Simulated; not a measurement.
For ZrMo2 (Fd-3m, No. 227), LDA (PAW) gives:

- equilibrium lattice constant a = 7.481 Å
- cohesive energy = 7.99 eV/atom

What does PBE (plane waves, PAW) give for the same quantities?


- lattice constant a: 7.610 Å (increases by 1.7 %)
- cohesive energy: 6.41 eV/atom (falls by 1.58 eV/atom)

Changes are worked out from the printed values.

Unless a cell is named, each level is at its own relaxed cell (LDA 17.45, PBE 18.36 Å³/atom).

Caveats: the relaxation could not lower the start's symmetry, so the cell can be a saddle point above a distorted one (LDA, PBE). The program's density-functional and Hartree–Fock values are scalar-relativistic unless marked +SOC, with PAW data made under PBE.
